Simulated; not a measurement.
A working input for Ti3O5 (C2/c, 16 atoms in the cell) (DFT, LDA (PW92), plane waves, default PAW files made with PBE):

Input:
```yaml
crystal:
  lattice:
    - [5.05749500, -2.53695000, 0.00000000]
    - [5.05749500, 2.53695000, 0.00000000]
    - [-2.69396800, 0.00000000, 6.65727800]
  atoms:
    - { symbol: Ti, position: [0.85880000, 0.88400000, 0.28140000] }
    - { symbol: Ti, position: [0.11600000, 0.14120000, 0.21860000] }
    - { symbol: Ti, position: [0.14120000, 0.11600000, 0.71860000] }
    - { symbol: Ti, position: [0.88400000, 0.85880000, 0.78140000] }
    - { symbol: Ti, position: [0.50000000, 0.50000000, 0.00000000] }
    - { symbol: Ti, position: [0.50000000, 0.50000000, 0.50000000] }
    - { symbol: O, position: [0.52440000, 0.85360000, 0.15420000] }
    - { symbol: O, position: [0.14640000, 0.47560000, 0.34580000] }
    - { symbol: O, position: [0.47560000, 0.14640000, 0.84580000] }
    - { symbol: O, position: [0.85360000, 0.52440000, 0.65420000] }
    - { symbol: O, position: [0.92450000, 0.23750000, 0.94330000] }
    - { symbol: O, position: [0.76250000, 0.07550000, 0.55670000] }
    - { symbol: O, position: [0.07550000, 0.76250000, 0.05670000] }
    - { symbol: O, position: [0.23750000, 0.92450000, 0.44330000] }
    - { symbol: O, position: [0.31230000, 0.68770000, 0.75000000] }
    - { symbol: O, position: [0.68770000, 0.31230000, 0.25000000] }
kpoints:
  mp_grid: { grid: [4, 4, 3] }
hamiltonian:
  xc: lda
  pseudopotentials: { kind: paw }
scf:
  occupations: { method: fermi_dirac, width: 0.1 }
output:
  forces: true
  eigenvalues: true
  stress: true
```

The run converged in 8 iterations: free energy E − TS (on the zero of these files) -20278.5101 eV; Fermi level (on the code's own zero) 11.94 eV; pressure -10.51 GPa; largest force (vector length) 0.148 eV/Å. Each of these slips is then made, one at a time:

(1)
```diff
-  occupations: { method: fermi_dirac, width: 0.1 }
+  occupations: { method: fixed }
```

(2)
```diff
+  max_iter: 40
+  convergence: { dr2_threshold: 1.0e-22 eV }
```

Question: Predict the outcome of each change.

Answer: 
(1) Fixed (insulator-type) occupations in a metal. The run converged in 10 iterations without an error; against the sound input the free energy rises by 12.2 meV/atom, the pressure goes from -10.51 to -10.79 GPa and the largest force goes from 0.148 to 0.201 eV/Å. Most of the rise in free energy is the smearing's −TS term, which fixed occupations lack: extrapolated to zero width, the sound input gives -20278.33 eV, against -20278.32 eV with fixed occupations. The full log also holds (shortened here): “WARN: iter 1: σ=0 fill of 66 bands saw a band overlap (occupied 12.1454 eV > unoccupied 12.0475 eV) — on an unconverged iterate often a transient of an (band_overlap_at_count)”.

(2) A threshold far tighter than needed, beside a limit on iterations. The run converged in 24 iterations, and against the sound input the free energy is nearly the same (within 1 meV/atom), the pressure stays at -10.51 GPa and the largest force stays at 0.148 eV/Å. It cost iterations: the sound input took 8.

The starting cell comes from a database of published, mostly measured structures (it also holds non-ambient and calculated ones), without a prior relaxation at this level. Spin polarisation is off, so a magnetic state, if there is one, cannot be reached. In the base run, with a pressure of about -11 GPa the cell is away from its equilibrium volume at this level. The program's pressure includes its estimate of the finite-basis (Pulay) stress.

Left out of this page: 2 runs of the series stopped by limits of time or memory; 3 runs of the series outside the window shown, repeating another row's setting, or not comparable.
